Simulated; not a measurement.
Subject: the formation energy of BAs (zinc blende, F-43m) from the elements. Reaction: B (R-3m) + As (R-3m) → BAs (zinc blende). A negative value means that the right-hand side lies lower. The value is per atom of the solid.

BAs (zinc blende, F-43m), 2 atoms in the cell, k-point mesh 12×12×12 on the run's own vectors.
AsB is modelled in the cubic space group F-43m (No. 216), the zinc blende structure, Pearson symbol cF8. Cell: a = b = c = 4.7644 Å, α = β = γ = 90.00°. B on 4d has 4 As at 2.063 Å (tetrahedral). As on 4a has 4 B at 2.063 Å (tetrahedral). (Neighbours: up to the widest gap in distance over summed covalent radii, below 1.35, at either atom.)
(The calculation used a cell of 2 atoms; values per cell refer to that cell.)

B (R-3m), 12 atoms in the cell, k-point mesh 8×8×8 on the run's own vectors. Conventional cell: a = b = 4.861 Å, c = 12.461 Å, α = β = 90.00°, γ = 120.00°.

As (R-3m), 2 atoms in the cell, k-point mesh 12×12×12 on the run's own vectors. Conventional cell: a = b = 3.784 Å, c = 10.102 Å, α = β = 90.00°, γ = 120.00°.

Plane-wave PAW calculations with the program, its PAW set soft_1, cutoff 420 eV, 500 eV for r2SCAN. The structures are at rest with PBE+D3(BJ); other levels are single points on them. HSE06 runs on coarser k-point meshes, mended by the PBE difference between the two meshes. Neutral cells; Fermi-Dirac smearing of at most 0.05 eV in the solids, energies taken to zero width. The lattices are those relaxed with PBE+D3(BJ), so at other levels the solids can be strained, which adds to the spread. A dispersion term (D3(BJ), or D4 for r2SCAN) was computed beside these levels and is taken off wherever the name lacks it. Nuclei at rest; no vibrational terms. The structures are the rest points that the relaxations reached, not proven lowest.

Predict the value from r2SCAN.

-0.12 eV/atom, for B (R-3m) + As (R-3m) → BAs (zinc blende).

How does the value move with the functional?


| Functional | value (eV/atom) | less r2SCAN |
|---|---|---|
| PBE | -0.03 | 0.09 |
| PBE+D3(BJ) | -0.04 | 0.08 |
| HSE06 | -0.13 | -0.01 |

The levels shown span 0.10 eV/atom, from HSE06 (-0.13) to PBE (-0.03).
